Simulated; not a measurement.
Perfect supercell of zinc-blende InAs. Level of theory: PBE, PAW (plane waves to 420 eV). The shifted mesh leaves out the zone centre, so the step between bands 448 and 449 in the band table isn't the band gap: at the zone centre, bands 447 to 449 meet at 6.97 eV, and PBE leaves no gap.

The input as run:

Input:
```yaml
crystal:
  lattice:
    - [6.18568424, 0.0, 0.0]
    - [0.0, 0.0, -6.18568424]
    - [0.0, 6.18568424, 0.0]
  atoms:
    - { symbol: In, position: [0.0, 0.0, 0.0] }
    - { symbol: In, position: [0.0, 0.5, 0.5] }
    - { symbol: In, position: [0.5, 0.0, 0.5] }
    - { symbol: In, position: [0.5, 0.5, 0.0] }
    - { symbol: As, position: [0.25, 0.25, 0.75] }
    - { symbol: As, position: [0.25, 0.75, 0.25] }
    - { symbol: As, position: [0.75, 0.25, 0.25] }
    - { symbol: As, position: [0.75, 0.75, 0.75] }
  supercell: [2, 2, 2]
basis:
  ecutwfc: 420
  ecutrho_ratio: 4
  xc_grid: 2
kpoints:
  mp_grid: { grid: [2, 2, 2], shift: [0.5, 0.5, 0.5] }
hamiltonian:
  xc: pbe
  dispersion: none
  pseudopotentials: { kind: paw }
scf:
  n_extra_bands: 35
  occupations: { method: fermi_dirac, width: 0.01 }
checkpoint:
  read: host.run
  write: host.mesh.run
  write_every: 1000
  write_wavefunctions: false
output:
  forces: true
  eigenvalues: true
  eigenstates:
    kpoints:
      - [0.0, 0.0, 0.0]
    e_range: [-1.0, 1.0]
    localisation: true
```

Program output, shortened and rounded:

```
WARN dft: RAYON_NUM_THREADS=8 ignored (pool sized by the plan → 8); use --threads N
Pseudopotentials: kind: paw
Pseudopotential: In, paw, valence charge 13
Pseudopotential: As, paw, valence charge 15
Functional definition: PBE
Crystal: 64 atoms, lattice volume = 1893.447 Å³
Basis set: ecut = 420 eV, 37121 PW (Γ), exchange–correlation on 180×180×180 points (8 copies of the dense FFT grid, shifted against one another)
Bands: 483, of which v1, the nominal top of the filled ones, is band 448 counted from 1 (447 counted from 0)
Symmetry: 768 space group operations
Space group: F-43m (ITA 216), of the structure as read, at distance tolerance 1.2e-4 Å
k-points: 1 of 8 (time reversal used)
Initial density: read from a saved state, or passed on in memory by an earlier SCF of this step, an earlier step, the calling program or the single point that …
Stability of the state it starts from, as read at its close in the unpolarized treatment …
Initial wavefunctions: pseudopotential atomic-orbital guess
Eigensolver: davidson
Functional: x = pbe(κ = 0.804, μ = 0.219515), c = pbe(β = 0.066725)
iter 1 solved again at ethr=2.52e-7 eV; its pass at ethr=3.10e-3 eV (dr2=2.25e-3 eV) is discarded
SCF iter   1: F=—  HF=-334542.910614 eV  |F-HF|=—  |Δ(HF+E_count)|=         —  Δρ=1.23e-6  dr2=2.47e-8  ethr=2.52e-7  ⟨swp⟩=3.0  Hψ=2940  notcnv=0
all-band conjugate gradients solve this SCF's bands
preconditioner: auto → Resta (q_TF=auto, 2.408 Å⁻¹)
SCF iter   2: F=—  HF=-334542.911853 eV  |F-HF|=—  |Δ(HF+E_count)|=   1.24e-3  Δρ=1.38e-6  dr2=2.00e-8  ethr=2.75e-12  ⟨swp⟩=7.0  Hψ=2267  notcnv=0
SCF iter   3: F=-334542.911853 eV  HF=-334542.911853 eV  |F-HF|=1.76e-8  |Δ(HF+E_count)|=   1.41e-8  Δρ=5.99e-7  dr2=5.02e-9  ethr=2.23e-12  ⟨swp⟩=2.0  Hψ=1258  notcnv=0
SCF 1 converged in 3 iterations: F = -334542.911853 eV  dr2 = 5.02e-9
NSCF: frozen V_eff on 1 k-points
SCF converged after 3 iterations
Free energy (F): -334542.911853 eV
Harris-Foulkes:  -334542.911853 eV  (|F-HF|=1.76e-8)
Internal energy: -334542.911853 eV  (E = F + TS)
E sigma→0 (E₀):  -334542.911853 eV
Fermi energy:    7.334568 eV
--- Per-component energies (eV) ---
  E_band       = -10651.205720
  E_kinetic    = 11049.867425
  E_local      = -107700.866188  (includes V_loc(G=0)·N_el)
  E_nonlocal   = -9707.804716
  E_hartree    = 51851.957816
  E_xc         = -9403.561791
  E_vxc        = -5686.297225  (∫ρ·V_xc dr)
  E_paw        = -191700.330142  (= ΣΔE_a)
  E_vpaw       = -2310.018004  (= ΣTr[D̂ρ^β])
  E_aug_tail   = 0.001104  (compensation charges beyond the density's cutoff)
  E_ewald      = -78932.175361
  E_smearing   = -0.000000  (= −TS)
  E_closure    = 0.000000  (closes the sum)
  Σ components = -334542.911853   (vs F -334542.911853, Δ=0.00e0)
  [band-id]    e_kinetic+e_local+e_nonlocal+2·e_hartree+e_vxc+e_vpaw+e_augmentation_tail = -10651.201972   (vs E_band -10651.205720, Δ=3.75e-3)
--- Forces (eV/Å), atoms counted from 1 ---
  atom   1  In     0.00000000    -0.00000000    -0.00000000
  atom   2  In    -0.00000000    -0.00000000    -0.00000000
  atom   3  In     0.00000000    -0.00000000     0.00000000
  atom   4  In    -0.00000000    -0.00000000    -0.00000000
  atom   5  As    -0.00000000     0.00000000    -0.00000000
  atom   6  As    -0.00000000     0.00000000    -0.00000000
  atom   7  As    -0.00000000    -0.00000000    -0.00000000
  atom   8  As    -0.00000000    -0.00000000    -0.00000000
  atom   9  In     0.00000000    -0.00000000    -0.00000000
  atom  10  In     0.00000000    -0.00000000    -0.00000000
  atom  11  In     0.00000000    -0.00000000     0.00000000
  atom  12  In    -0.00000000    -0.00000000     0.00000000
  atom  13  As    -0.00000000     0.00000000    -0.00000000
  atom  14  As    -0.00000000     0.00000000    -0.00000000
  atom  15  As    -0.00000000    -0.00000000    -0.00000000
  atom  16  As    -0.00000000    -0.00000000    -0.00000000
  atom  17  In     0.00000000    -0.00000000    -0.00000000
  atom  18  In     0.00000000    -0.00000000    -0.00000000
  atom  19  In     0.00000000    -0.00000000    -0.00000000
  atom  20  In     0.00000000    -0.00000000     0.00000000
  atom  21  As    -0.00000000     0.00000000    -0.00000000
  atom  22  As    -0.00000000     0.00000000    -0.00000000
  atom  23  As    -0.00000000    -0.00000000     0.00000000
  atom  24  As    -0.00000000    -0.00000000     0.00000000
  atom  25  In     0.00000000    -0.00000000    -0.00000000
  atom  26  In     0.00000000    -0.00000000     0.00000000
  atom  27  In     0.00000000    -0.00000000    -0.00000000
  atom  28  In     0.00000000    -0.00000000    -0.00000000
  atom  29  As    -0.00000000     0.00000000    -0.00000000
  atom  30  As    -0.00000000     0.00000000    -0.00000000
  atom  31  As    -0.00000000    -0.00000000    -0.00000000
  atom  32  As    -0.00000000    -0.00000000    -0.00000000
  atom  33  In     0.00000000    -0.00000000    -0.00000000
  atom  34  In     0.00000000    -0.00000000     0.00000000
  atom  35  In     0.00000000    -0.00000000    -0.00000000
  atom  36  In     0.00000000    -0.00000000    -0.00000000
  atom  37  As    -0.00000000     0.00000000    -0.00000000
  atom  38  As    -0.00000000     0.00000000    -0.00000000
  atom  39  As    -0.00000000     0.00000000    -0.00000000
  atom  40  As    -0.00000000     0.00000000    -0.00000000
  atom  41  In     0.00000000    -0.00000000     0.00000000
  atom  42  In     0.00000000    -0.00000000    -0.00000000
  atom  43  In     0.00000000    -0.00000000    -0.00000000
  atom  44  In     0.00000000    -0.00000000    -0.00000000
  atom  45  As    -0.00000000     0.00000000    -0.00000000
  atom  46  As    -0.00000000     0.00000000    -0.00000000
  atom  47  As    -0.00000000     0.00000000    -0.00000000
  atom  48  As    -0.00000000     0.00000000    -0.00000000
  atom  49  In     0.00000000    -0.00000000     0.00000000
  atom  50  In     0.00000000    -0.00000000    -0.00000000
  atom  51  In     0.00000000    -0.00000000    -0.00000000
  atom  52  In     0.00000000    -0.00000000    -0.00000000
  atom  53  As    -0.00000000     0.00000000    -0.00000000
  atom  54  As    -0.00000000     0.00000000    -0.00000000
  atom  55  As    -0.00000000     0.00000000    -0.00000000
  atom  56  As    -0.00000000     0.00000000    -0.00000000
  atom  57  In     0.00000000    -0.00000000    -0.00000000
  atom  58  In     0.00000000    -0.00000000    -0.00000000
  atom  59  In     0.00000000    -0.00000000    -0.00000000
  atom  60  In     0.00000000    -0.00000000    -0.00000000
  atom  61  As    -0.00000000     0.00000000    -0.00000000
  atom  62  As    -0.00000000     0.00000000    -0.00000000
  atom  63  As    -0.00000000     0.00000000    -0.00000000
  atom  64  As    -0.00000000     0.00000000    -0.00000000
  max |Σ_I F_I| component: 2.00e-15 eV/Å
--- Band table (eV) ---
  k-point 0: bands = [bands 437 to 458 of 483] ["6.0899", "6.0899", "6.1185", "6.1185", "6.1185", "6.1821", "6.1821", "6.4141", "6.4141", "6.4141", "6.8005", "6.8005", "7.8661", "7.8720", "8.7089", "8.7089", "8.7089", "8.7986", "8.7986", "8.7986", "8.9049", "8.9049"]
```
